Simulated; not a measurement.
Band offset of CuBr/CuI (110) on CuI by the potential line-up, from a (110) superlattice of 7 layers of CuBr and 7 of CuI (both in the zinc blende type), in-plane lattice that of CuI, to which CuBr is stretched, with its length along the normal relaxed; the bulk edges of CuBr below are for this strained crystal, not for free CuBr. The cell holds Cu14Br7I7. Offsets are the edge of CuI less that of CuBr.

Computed with PBE (plane waves to 420 eV, PAW). Scalar-relativistic, without spin–orbit coupling; PBE gaps are too small against experiment; with elements this heavy it can move edges by tenths of an eV. Its k-point mesh 6×4×1, Fermi–Dirac width 0.01 eV.

| quantity (eV) | CuBr | CuI |
|---|---|---|
| valence edge over the bulk's mean potential (PBE) | 3.045 | 1.759 |
| conduction edge over the same (PBE) | 3.318 | 2.859 |

In the superlattice the mean electrostatic potential energy in CuI lies +1.327 eV against that in CuBr (PBE).

**Question.** Work out the offsets.

**Answer.** Valence: 1.759 − (3.045) + (+1.327) = +0.041 eV. Conduction: 2.859 − (3.318) + (+1.327) = +0.868 eV.
